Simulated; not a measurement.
Spinel CdAl₂O₄ was calculated with r²SCAN (PAW).

Settings: plane-wave cutoff 560 eV, 8×8×8 k mesh, Fermi–Dirac smearing 0.01 eV, scalar-relativistic PAW data made under PBE.

Cell (relaxed at this level):

```cif
data_Al4Cd2O8
_chemical_formula_sum 'Al4 Cd2 O8'
_space_group_name_H-M_alt 'P 1'
_space_group_IT_number 1
_cell_length_a 5.92241
_cell_length_b 5.92241
_cell_length_c 5.92241
_cell_angle_alpha 60.000
_cell_angle_beta 60.000
_cell_angle_gamma 60.000
loop_
_space_group_symop_operation_xyz
  'x, y, z'
loop_
_atom_site_label
_atom_site_type_symbol
_atom_site_fract_x
_atom_site_fract_y
_atom_site_fract_z
_atom_site_occupancy
Al1 Al 0.62500 0.12500 0.62500 1
Al2 Al 0.12500 0.62500 0.62500 1
Al3 Al 0.62500 0.62500 0.12500 1
Al4 Al 0.62500 0.62500 0.62500 1
Cd1 Cd 0.00000 0.00000 0.00000 1
Cd2 Cd 0.25000 0.25000 0.25000 1
O1 O 0.39517 0.81449 0.39517 1
O2 O 0.43551 0.85483 0.85483 1
O3 O 0.39517 0.39517 0.81449 1
O4 O 0.85483 0.43551 0.85483 1
O5 O 0.39517 0.39517 0.39517 1
O6 O 0.85483 0.85483 0.85483 1
O7 O 0.81449 0.39517 0.39517 1
O8 O 0.85483 0.85483 0.43551 1
```

Question: Give the computed bulk modulus, band gap and pressure derivative B′ of the bulk modulus.

Answer: 
- bulk modulus = 196 GPa
- band gap = 3.42 eV
- pressure derivative B′ of the bulk modulus = 4.2

Spin–orbit coupling is not included.

Static lattice: no zero-point or thermal effects.

The program is a quantum-chemistry and plane-wave code.
